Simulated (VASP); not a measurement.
# CsCl: band gap against strain

CsCl (CsCl type, Pm-3m, 37.283 Å³/atom and stress up to 0.03 GPa in the relaxed cell, cube axes along x, y and z) under an equal strain ε along x and y, with z held. PBE in VASP (plane waves, PAW), 480 eV, 8×8×8 Γ-centred mesh, Gaussian smearing 0.05 eV; ions are relaxed, or left where forces stay under 0.02 eV/Å, within the symmetry of each cell. Against the start cell, which lies near the measured one, the relaxed cell differs by 6.6 % in volume; the values below rest on it. Gaps are the smallest on the run's k-mesh, which can miss an edge that lies off it, without spin-orbit coupling; in all rows the valence edge lies at Γ and the conduction edge at Γ.

Here s stands for strain and Eg for gap.

| strain (%) | gap (eV) |
|---|---|
| 0.00 | 4.989 |
| 0.50 | 4.937 |
| 1.00 | 4.886 |
| 1.50 | 4.834 |
| 3.00 | ? |

Fit Eg of the 4 rows that show it with a straight line. Means: s 0.75000, Eg 4.9115. About the means, the sum of products is -0.12900 and the sum of squares of s is 1.2500; the slope is their ratio. Least squares gives Eg = 4.9889 - 0.10320·s. Residuals (row less fit): 0.0001, -0.0003, 0.0003, -0.0001; standard error 0.0003 (degrees of freedom: 2). Over these rows the gap moves by -10.32 ± 0.03 eV per unit strain.

Task: What does the fit predict for Eg at s = 3.00, and how far is the calculated value from it?

Result: Eg = 4.9889 - 0.10320 × 3.0 = 4.6793 eV. The calculation gives 4.683 eV, 0.0037 eV above the prediction (1.2 % of the range of Eg in the table). The row lies outside the fitted rows, so this is an extrapolation. The scatter of the fitted rows lies at the last printed digit.

A polynomial of degree 2 through the 6 other runs of the series gives 4.683 there, so most of the miss is curvature that the fit leaves out. Rows are the converged runs of the series near zero and its far end, less any whose ions stayed unrelaxed beside relaxed ones; series whose fitted rows scatter by over a few per cent of the range, as at a crossing or softening among them, aren't shown in this form. Most that stay on the fit to the last digits aren't either.
